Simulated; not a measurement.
A frame of ab initio MD of a melt of Si30O60 on monolayer 1H MoS2 (0001) on one leg of its quench (3300 K at the leg's start), 840 fs into this leg, kinetic temperature 3068 K, at a set volume with crystal atoms held. The leg lasts 0.8 ps and starts with fresh velocities, so the frame isn't in equilibrium. It is a model cell: composition and starting density were chosen by hand.

```
Mo2O10S4Si5
1.0
    9.55400     0.00000     0.00000
    0.00000    11.03200     0.00000
    0.00000     0.00000    20.72031
Mo S Si O
12 24 30 60
Direct
  0.00000   0.16670   0.08991
  0.16663   0.41670   0.08991
  0.00000   0.66670   0.08991
  0.16663   0.91670   0.08991
  0.33337   0.16670   0.08991
  0.50000   0.41670   0.08991
  0.33337   0.66670   0.08991
  0.50000   0.91670   0.08991
  0.66663   0.16670   0.08991
  0.83337   0.41670   0.08991
  0.66663   0.66670   0.08991
  0.83337   0.91670   0.08991
  0.16663   0.08330   0.01448
  0.00000   0.33330   0.01448
  0.16663   0.58330   0.01448
  0.00000   0.83330   0.01448
  0.50000   0.08330   0.01448
  0.33337   0.33330   0.01448
  0.50000   0.58330   0.01448
  0.33337   0.83330   0.01448
  0.83337   0.08330   0.01448
  0.66663   0.33330   0.01448
  0.83337   0.58330   0.01448
  0.66663   0.83330   0.01448
  0.16663   0.08330   0.16530
  0.00000   0.33330   0.16530
  0.16663   0.58330   0.16530
  0.00000   0.83330   0.16530
  0.50000   0.08330   0.16530
  0.33337   0.33330   0.16530
  0.50000   0.58330   0.16530
  0.33337   0.83330   0.16530
  0.83337   0.08330   0.16530
  0.66663   0.33330   0.16530
  0.83337   0.58330   0.16530
  0.66663   0.83330   0.16530
  0.11142   0.87269   0.77110
  0.23853   0.00266   0.44250
  0.55406   0.46677   0.53130
  0.67291   0.64973   0.43224
  0.38202   0.55794   0.87193
  0.37074   0.49662   0.70786
  0.30705   0.76367   0.66744
  0.19253   0.29835   0.63781
  0.18373   0.76114   0.89430
  0.73462   0.65757   0.67038
  0.52859   0.79975   0.58303
  0.24605   0.53814   0.33526
  0.97968   0.02345   0.53986
  0.61071   0.80778   0.36382
  0.25183   0.71199   0.51650
  0.91842   0.76558   0.47549
  0.30578   0.49941   0.47790
  0.06651   0.08496   0.33086
  0.92293   0.42019   0.65204
  0.30989   0.82158   0.33660
  0.85124   0.95835   0.36928
  0.69311   0.07474   0.59220
  0.00562   0.08085   0.68303
  0.74882   0.10987   0.78531
  0.18477   0.23052   0.49662
  0.62442   0.55849   0.78958
  0.93499   0.69225   0.81018
  0.51034   0.24006   0.67264
  0.73813   0.31737   0.76745
  0.16001   0.33342   0.35528
  0.63170   0.52218   0.47440
  0.66859   0.65135   0.34735
  0.31983   0.87588   0.42124
  0.57515   0.04028   0.22712
  0.41481   0.39646   0.50053
  0.30518   0.47720   0.91581
  0.45570   0.82987   0.64952
  0.21140   0.76751   0.59646
  0.10144   0.48661   0.35195
  0.59254   0.77758   0.44152
  0.35209   0.55751   0.40859
  0.36469   0.62073   0.66547
  0.89841   0.08403   0.40300
  0.15102   0.87698   0.85048
  0.24149   0.30802   0.56327
  0.34515   0.71124   0.87168
  0.92990   0.01290   0.29778
  0.24829   0.82306   0.73784
  0.21183   0.09997   0.37540
  0.19863   0.89372   0.31126
  0.57914   0.22128   0.76203
  0.52019   0.38941   0.67269
  0.92887   0.87472   0.54799
  0.02177   0.19163   0.51803
  0.22344   0.41449   0.69907
  0.03388   0.00538   0.61672
  0.86449   0.56807   0.67632
  0.79201   0.79530   0.66334
  0.30703   0.12062   0.48921
  0.42331   0.66638   0.52931
  0.22564   0.55266   0.53771
  0.44161   0.50666   0.78903
  0.61300   0.60942   0.71758
  0.62314   0.64580   0.60108
  0.11804   0.22110   0.68684
  0.08753   0.99673   0.48184
  0.04618   0.67128   0.86979
  0.55634   0.59879   0.85751
  0.70529   0.43741   0.80629
  0.62755   0.18942   0.61989
  0.35793   0.19708   0.64734
  0.84611   0.22468   0.81611
  0.18779   0.33826   0.44108
  0.76842   0.66528   0.81287
  0.30346   0.38641   0.33018
  0.61696   0.93248   0.58865
  0.67793   0.94812   0.36426
  0.47545   0.83459   0.31273
  0.80546   0.11647   0.53779
  0.04883   0.24342   0.31522
  0.27294   0.68663   0.31025
  0.80999   0.65572   0.49364
  0.09238   0.71087   0.47443
  0.07058   0.97458   0.73279
  0.97808   0.77261   0.75426
  0.21436   0.07708   0.23259
  0.86303   0.80254   0.39548
  0.85117   0.33220   0.70579
  0.65077   0.35908   0.55612
  0.80680   0.08246   0.70551
```

All values below come from PBE, scalar-relativistic without spin-orbit coupling (plane waves to 420 eV, PAW). Sampling: the zone centre alone; Fermi-Dirac width 0.1 eV; no spin polarisation.

Predict the force on each atom.


```csv
atom,Fx,Fy,Fz
Mo1,-0.28,0.13,0.63
Mo2,0.14,-0.30,-0.04
Mo3,0.03,0.03,0.02
Mo4,0.07,-0.51,0.15
Mo5,-0.41,0.46,0.63
Mo6,-0.04,-0.20,-0.08
Mo7,-0.15,-0.05,-0.14
Mo8,0.02,-0.28,-0.55
Mo9,0.13,0.03,-0.46
Mo10,-0.02,-0.15,-0.07
Mo11,0.03,-0.12,-0.01
Mo12,-0.25,-0.01,0.09
S13,0.05,0.10,0.07
S14,0.02,0.06,-0.10
S15,-0.15,0.47,0.15
S16,0.32,-0.12,-0.17
S17,0.02,0.09,0.14
S18,-0.01,-0.18,0.19
S19,0.14,0.09,0.25
S20,-0.50,-0.06,-0.13
S21,-0.01,0.00,-0.04
S22,0.01,0.17,0.00
S23,-0.03,0.03,0.00
S24,0.06,0.07,0.03
S25,0.25,-0.26,-3.18
S26,-0.06,0.20,-0.02
S27,0.04,-0.03,0.06
S28,-0.04,0.01,0.06
S29,2.74,-1.80,0.25
S30,-0.09,0.23,-0.01
S31,0.01,0.02,0.04
S32,0.01,0.10,-0.05
S33,-0.16,0.14,-0.27
S34,0.00,0.08,0.13
S35,-0.03,0.03,0.01
S36,0.04,0.07,-0.03
Si37,1.39,-6.64,4.80
Si38,-0.80,2.96,0.27
Si39,1.50,-3.76,2.37
Si40,2.03,-4.12,2.53
Si41,6.13,4.83,-4.30
Si42,1.98,-2.98,0.00
Si43,-0.70,-0.33,-1.54
Si44,5.55,2.49,-0.88
Si45,1.19,-1.75,0.46
Si46,-0.66,3.54,-3.65
Si47,4.28,-3.50,0.21
Si48,5.18,3.07,1.86
Si49,-1.97,1.92,-0.43
Si50,-1.10,1.26,-2.72
Si51,-3.59,-1.72,4.26
Si52,2.25,1.61,2.14
Si53,0.27,-3.11,-2.06
Si54,-1.56,1.16,0.51
Si55,-0.55,2.23,-0.19
Si56,5.97,-2.70,2.68
Si57,-0.87,1.21,-0.39
Si58,1.22,-4.16,-2.51
Si59,-0.26,0.21,0.41
Si60,-0.02,-3.52,0.56
Si61,-1.19,-0.98,3.08
Si62,-0.57,2.95,2.87
Si63,-4.00,-2.79,3.46
Si64,-1.32,1.35,-0.30
Si65,1.35,-0.23,0.27
Si66,-2.76,0.55,1.50
O67,0.85,3.70,-5.53
O68,-0.39,2.15,3.07
O69,-0.49,0.05,0.71
O70,-1.90,1.45,-0.08
O71,0.73,1.66,0.16
O72,-2.14,-2.72,1.75
O73,-2.39,0.28,1.62
O74,1.08,0.36,-0.31
O75,-4.53,-1.29,0.43
O76,-0.95,0.37,0.27
O77,-2.07,0.27,-0.14
O78,-1.37,-0.43,1.79
O79,1.63,-1.17,0.17
O80,-0.91,2.01,-2.01
O81,-2.11,0.01,0.12
O82,-2.80,-0.81,0.44
O83,1.09,-1.67,-0.28
O84,2.77,-2.65,-3.04
O85,-0.85,-1.30,0.68
O86,-7.08,5.90,-2.82
O87,2.73,0.84,-2.34
O88,-2.07,1.62,1.55
O89,-1.50,-1.63,-4.51
O90,2.56,-0.52,0.36
O91,1.56,0.45,-1.51
O92,-0.14,2.57,0.75
O93,2.14,-3.71,-0.69
O94,-1.06,-1.19,0.79
O95,-0.56,-1.05,-1.19
O96,0.02,4.57,-0.22
O97,-1.51,1.32,-1.02
O98,-4.37,-1.54,-4.45
O99,-0.67,-0.28,1.05
O100,-0.21,2.25,-0.50
O101,-6.41,-6.81,3.04
O102,3.06,-2.55,-2.44
O103,-0.57,-0.36,-0.64
O104,-0.54,0.77,4.06
O105,1.06,-1.85,-0.36
O106,-2.15,0.95,2.91
O107,0.52,0.62,1.50
O108,-2.54,0.78,-1.87
O109,-0.36,0.32,-1.81
O110,2.88,-0.33,-0.23
O111,2.88,0.92,-2.51
O112,0.60,1.75,-1.68
O113,0.73,-1.17,-0.96
O114,0.82,-0.76,2.07
O115,0.24,-3.22,1.90
O116,1.60,-0.75,1.27
O117,-0.88,-5.67,0.48
O118,0.24,1.61,-2.81
O119,0.72,1.34,0.33
O120,-3.21,10.03,-4.20
O121,2.63,2.38,-1.13
O122,-0.63,0.53,2.61
O123,2.25,2.05,1.82
O124,-1.73,0.04,0.73
O125,0.02,1.73,0.79
O126,3.42,0.21,-0.77
```
(forces in eV/Å)
